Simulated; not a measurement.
Levels about the gap of amorphous Si$_{24}$O$_{46}$F$_{4}$ (74 atoms in a cell of 1127 Å³, 2.19 g/cm³; zone centre alone, so wide bands show as single levels with stretches between that a denser mesh fills), at the geometry that PBE relaxed, where it gives -2.0 GPa on a denser mesh. The participation number counts the atoms over which a state spreads; weights are charges in smoothed Voronoi cells. The levels come from a single point, so bond lengths are those of that geometry. Method of the levels: PBE, scalar-relativistic without spin-orbit coupling. Sampling: the zone centre alone; Fermi-Dirac width 0.02 eV; no spin polarisation. At PBE the levels at the filled edge of the gap are localised (band-tail or defect states).

Preparation: random packing, a CHGNet melt and quench, and a DFT relaxation. O and F atoms were pushed apart under 1.9 Å during the dynamics, to hinder bonds among them. It is the lowest in DFT energy of 2 quenches. It is a model cell: composition and starting density were chosen by hand, and all elements were melted together. No dispersion term was used. Its density started from a set value of 2.19 and ended at 2.19 g/cm³. The quench (nominally 88 K/ps over its main leg) was far faster than any real one, so the model tends to hold more defects than a real film. A cell of this size samples the disorder only roughly. The volume was held where the preparation left it, at a PBE pressure of -2.0 GPa (tension). Stress components on the final sampling reach 3.5 GPa.

```json
[
 {"E - E(highest filled), eV": "-0.34", "filling": "filled", "participation number": "27.3", "largest on": "O, 2 neighbours", "weight O": "0.96", "weight Si": "0.04", "weight F": "0.01"},
 {"E - E(highest filled), eV": "-0.26", "filling": "filled", "participation number": "31.3", "largest on": "O, 2 neighbours", "weight O": "0.96", "weight Si": "0.04", "weight F": "0.00"},
 {"E - E(highest filled), eV": "-0.22", "filling": "filled", "participation number": "13.3", "largest on": "O, 2 neighbours", "weight O": "0.96", "weight Si": "0.04", "weight F": "0.00"},
 {"E - E(highest filled), eV": "-0.21", "filling": "filled", "participation number": "27.3", "largest on": "O, 2 neighbours", "weight O": "0.96", "weight Si": "0.03", "weight F": "0.01"},
 {"E - E(highest filled), eV": "-0.13", "filling": "filled", "participation number": "7.4", "largest on": "O, 2 neighbours", "weight O": "0.96", "weight Si": "0.03", "weight F": "0.01"},
 {"E - E(highest filled), eV": "-0.03", "filling": "filled", "participation number": "17.3", "largest on": "O, 2 neighbours", "weight O": "0.96", "weight Si": "0.03", "weight F": "0.00"},
 {"E - E(highest filled), eV": "0.00", "filling": "filled", "participation number": "13.2", "largest on": "O, 2 neighbours", "weight O": "0.96", "weight Si": "0.03", "weight F": "0.01"},
 {"E - E(highest filled), eV": "5.09", "filling": "empty", "participation number": "67.2", "largest on": "Si, 4 neighbours", "weight O": "0.64", "weight Si": "0.32", "weight F": "0.05"},
 {"E - E(highest filled), eV": "6.43", "filling": "empty", "participation number": "30.0", "largest on": "Si, 4 neighbours", "weight O": "0.55", "weight Si": "0.42", "weight F": "0.03"},
 {"E - E(highest filled), eV": "6.81", "filling": "empty", "participation number": "42.5", "largest on": "Si, 4 neighbours", "weight O": "0.61", "weight Si": "0.36", "weight F": "0.03"},
 {"E - E(highest filled), eV": "6.90", "filling": "empty", "participation number": "42.9", "largest on": "O, 2 neighbours", "weight O": "0.64", "weight Si": "0.34", "weight F": "0.02"},
 {"E - E(highest filled), eV": "6.98", "filling": "empty", "participation number": "34.6", "largest on": "Si, 4 neighbours", "weight O": "0.61", "weight Si": "0.37", "weight F": "0.02"}
]
```

Most localised among these is the filled level at -0.13 eV, on a O atom, which has 2 neighbours (Si 1.64 Å, Si 1.65 Å).
